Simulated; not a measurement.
## K, response to strain

The parent structure is K in the bcc (W type) structure (space group Im-3m, No. 229; a = 5.215 Å; relaxed with 0.1 eV smearing).

Strains are applied to the cell and any free atomic positions relax.

Level of theory: Kohn–Sham DFT with the PBEsol functional, run with PAW and 420 eV plane waves, no spin-orbit coupling.

Notes on the quantities. energy relative to the base: free energy F.

```tsv
change	pressure	volume per atom	energy relative to the base
base	0.0 GPa	70.90 Å³	0 meV/atom
isotropic strain −3.00 %	(withheld)	64.71 Å³	(withheld)
isotropic strain −2.50 %	0.3 GPa	65.71 Å³	+5.3 meV/atom
isotropic strain −1.00 %	0.1 GPa	68.79 Å³	(withheld)
isotropic strain −0.50 %	0.1 GPa	69.84 Å³	+0.3 meV/atom
isotropic strain +0.50 %	0.0 GPa	71.97 Å³	+0.1 meV/atom
isotropic strain +1.00 %	-0.1 GPa	73.05 Å³	(withheld)
isotropic strain +2.00 %	-0.2 GPa	75.24 Å³	+2.5 meV/atom
isotropic strain +2.50 %	-0.2 GPa	76.35 Å³	+4.0 meV/atom
isotropic strain +3.00 %	-0.3 GPa	77.47 Å³	+5.7 meV/atom
```

Problem. Fill in the withheld entries from the trend.

Solution. 
- isotropic strain −3.00 %, pressure: 0.4 GPa
- isotropic strain −3.00 %, energy relative to the base: +7.6 meV/atom
- isotropic strain −1.00 %, energy relative to the base: +0.9 meV/atom
- isotropic strain +1.00 %, energy relative to the base: +0.6 meV/atom

Stability against distortions was not tested.
